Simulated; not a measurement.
Response to strain in GaN

The reference is GaN in the zinc blende structure (space group F-43m, No. 216).

```
CELL_PARAMETERS angstrom
      0.00000     2.27440     2.27440
      2.27440     0.00000     2.27440
      2.27440     2.27440     0.00000
ATOMIC_POSITIONS crystal
  N  0.75000 0.75000 0.75000
  Ga 0.00000 0.00000 0.00000
```

Cartesian axes are those of the cell as printed.

Strains are applied to the cell and any free atomic positions relax; under biaxial strain the out-of-plane vector relaxes too.

All numbers come from PBE, no spin-orbit coupling, earlier PAW set.

Candidates:
(a) biaxial strain +0.59 %, plane normal [001], relaxed out of plane
(b) tensor shear ε_xz = −3.02 %
(c) uniaxial strain ε_xx = +1.91 %
(d) biaxial strain −1.06 %, plane normal [001], relaxed out of plane
(e) uniaxial strain ε_xx = +0.53 %

Before the change:

The band gap comes out as 1.54 eV.

Question: Order them by band gap, highest first.

Answer: (d) biaxial strain −1.06 %, plane normal [001], relaxed out of plane (1.57 eV), (e) uniaxial strain ε_xx = +0.53 % (1.50 eV), (a) biaxial strain +0.59 %, plane normal [001], relaxed out of plane (1.47 eV), (c) uniaxial strain ε_xx = +1.91 % (1.39 eV), (b) tensor shear ε_xz = −3.02 % (1.28 eV)

No phonon test of stability was made. This is not the structure that GaN has at room temperature and ambient pressure.
